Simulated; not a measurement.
Start of a relaxation of (CdS)1/(CuI)19 zinc blende (110) superlattice on CdS (CdS held in this type, which need not be the stable form):

```
CELL_PARAMETERS angstrom
      4.19022     0.00000     0.00000
      0.00000     5.92528     0.00000
      0.00000     0.00000    43.49713
ATOMIC_POSITIONS crystal
  Cd 0.00000 0.00000 0.00000
  S  0.50000 0.25000 0.00000
  Cu 0.50000 0.50000 0.04913
  I  0.00000 0.75000 0.04913
  Cu 0.00000 0.00000 0.09923
  I  0.50000 0.25000 0.09923
  Cu 0.50000 0.50000 0.14932
  I  0.00000 0.75000 0.14932
  Cu 0.00000 0.00000 0.19942
  I  0.50000 0.25000 0.19942
  Cu 0.50000 0.50000 0.24952
  I  0.00000 0.75000 0.24952
  Cu 0.00000 0.00000 0.29961
  I  0.50000 0.25000 0.29961
  Cu 0.50000 0.50000 0.34971
  I  0.00000 0.75000 0.34971
  Cu 0.00000 0.00000 0.39981
  I  0.50000 0.25000 0.39981
  Cu 0.50000 0.50000 0.44990
  I  0.00000 0.75000 0.44990
  Cu 0.00000 0.00000 0.50000
  I  0.50000 0.25000 0.50000
  Cu 0.50000 0.50000 0.55010
  I  0.00000 0.75000 0.55010
  Cu 0.00000 0.00000 0.60019
  I  0.50000 0.25000 0.60019
  Cu 0.50000 0.50000 0.65029
  I  0.00000 0.75000 0.65029
  Cu 0.00000 0.00000 0.70039
  I  0.50000 0.25000 0.70039
  Cu 0.50000 0.50000 0.75048
  I  0.00000 0.75000 0.75048
  Cu 0.00000 0.00000 0.80058
  I  0.50000 0.25000 0.80058
  Cu 0.50000 0.50000 0.85068
  I  0.00000 0.75000 0.85068
  Cu 0.00000 0.00000 0.90077
  I  0.50000 0.25000 0.90077
  Cu 0.50000 0.50000 0.95087
  I  0.00000 0.75000 0.95087
```

The numbers are results of PBE (plane waves to 420 eV, PAW), not measurements. Spin–orbit coupling is left out. Its k-point mesh 6×4×1, Fermi–Dirac width 0.01 eV.

Held fixed: cell quantities a, b, angles; free forces relaxed under 0.02 eV/Å.

**Question.** What does it relax into, and how much energy is released?

**Answer.** The energy falls by 1.118 eV, and the end has space group Pmm2, which the start had and the run cannot lower.

```
CELL_PARAMETERS angstrom
      4.19022     0.00000     0.00000
      0.00000     5.92528     0.00000
      0.00000     0.00000    43.86587
ATOMIC_POSITIONS crystal
  Cd 0.00000 0.05731 0.00000
  S  0.50000 0.28504 0.00000
  Cu 0.50000 0.47158 0.04413
  I  0.00000 0.74332 0.05136
  Cu 0.00000 0.99674 0.10031
  I  0.50000 0.25718 0.09823
  Cu 0.50000 0.49247 0.14865
  I  0.00000 0.75429 0.14974
  Cu 0.00000 0.99437 0.19970
  I  0.50000 0.25531 0.19916
  Cu 0.50000 0.49328 0.24934
  I  0.00000 0.75452 0.24961
  Cu 0.00000 0.99362 0.29968
  I  0.50000 0.25470 0.29953
  Cu 0.50000 0.49333 0.34966
  I  0.00000 0.75447 0.34973
  Cu 0.00000 0.99341 0.39982
  I  0.50000 0.25452 0.39978
  Cu 0.50000 0.49333 0.44989
  I  0.00000 0.75446 0.44990
  Cu 0.00000 0.99337 0.50000
  I  0.50000 0.25449 0.50000
  Cu 0.50000 0.49333 0.55011
  I  0.00000 0.75446 0.55010
  Cu 0.00000 0.99341 0.60018
  I  0.50000 0.25452 0.60022
  Cu 0.50000 0.49333 0.65034
  I  0.00000 0.75447 0.65027
  Cu 0.00000 0.99362 0.70032
  I  0.50000 0.25470 0.70047
  Cu 0.50000 0.49328 0.75066
  I  0.00000 0.75452 0.75039
  Cu 0.00000 0.99437 0.80030
  I  0.50000 0.25531 0.80084
  Cu 0.50000 0.49247 0.85135
  I  0.00000 0.75429 0.85026
  Cu 0.00000 0.99674 0.89969
  I  0.50000 0.25718 0.90177
  Cu 0.50000 0.47158 0.95587
  I  0.00000 0.74332 0.94864
```
